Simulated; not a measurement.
CaCd₂Sb₂ (P-3m1, No. 164, 5 atoms in the cell; start mp-7430) was calculated with PBEsol (plane waves, PAW).

Run with plane-wave cutoff 500 eV, 12×12×6 k mesh (along the axes of the cell as run), Fermi–Dirac smearing 0.05 eV, scalar-relativistic PAW data made under PBE.

Cell (relaxed at this level):

```yaml
crystal:
  lattice:
    - [4.63445, 0.00000, 0.00000]
    - [-2.31722, 4.01355, 0.00000]
    - [0.00000, 0.00000, 7.49172]
  atoms:
    - { symbol: Ca, position: [0.00000, 0.00000, 0.00000] }
    - { symbol: Cd, position: [0.33333, 0.66667, 0.62992] }
    - { symbol: Cd, position: [0.66667, 0.33333, 0.37008] }
    - { symbol: Sb, position: [0.33333, 0.66667, 0.23512] }
    - { symbol: Sb, position: [0.66667, 0.33333, 0.76488] }
```

Predict the band gap.


band gap: 0.16 eV (on the SCF k mesh)

Note: the relaxation could not lower the start's symmetry, so the cell can be a saddle point above a distorted one.

Spin–orbit coupling is not included; with these elements it can move the gap by several tenths of an eV or more.

The computed numbers hold no vibrational or temperature effects.

A start named mp-… is a Materials Project structure, which need not be a measured phase.
